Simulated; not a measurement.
The reference is AgI in the rock salt structure (space group Fm-3m, No. 225; a = 6.0312 Å; a model cell, its experimental status unchecked).

One thing is altered: the cell is scaled by 0.9921 in all directions; the atoms relax in the strained cell.

Levels (PAW): PBE-D3(BJ) (420 eV, no spin-orbit coupling); PBE+SOC (420 eV, noncollinear with spin-orbit coupling).

The geometry is relaxed with PBE-D3(BJ).

| Property | Value |
|---|---|
| PBE-D3(BJ) lowest conduction level above the VBM at special points | X 0.49 eV; Γ 1.09 eV; K 2.00 eV; U 2.00 eV |
| PBE-D3(BJ) smallest direct gap | 2.62 eV |
| PBE-D3(BJ) width of the top valence band | 2.75 eV |

Question: Predict the lowest conduction level above the VBM at special points, hole mass, smallest direct gap and width of the top valence band from PBE+SOC.

Answer: The lowest conduction level above the VBM at special points changes from X 0.49 eV; Γ 1.09 eV; K 2.00 eV; U 2.00 eV to X 0.24 eV; Γ 0.85 eV; K 1.76 eV; U 1.76 eV; the hole mass is 0.92 mₑ along k, 0.25 mₑ across (at L); the smallest direct gap shrinks by 0.36 eV, from 2.62 eV to 2.26 eV; the width of the top valence band drops by 0.06 eV, from 2.75 eV to 2.69 eV.

Single points use the geometry relaxed with PBE-D3(BJ). Differences between runs with and without spin-orbit coupling are approximate. Spin-orbit coupling, missing from the scalar runs, can matter with I. Effective masses come from finite differences of ±0.01 Å⁻¹. Along k means along the line from Γ to the band edge. Stability against distortions was not tested. The base started in Pnma and relaxed to Fm-3m at this level. This is not the structure that AgI has at room temperature and ambient pressure. The zero or small gap of AgI under isotropic strain −0.79 % can change with the level of theory.
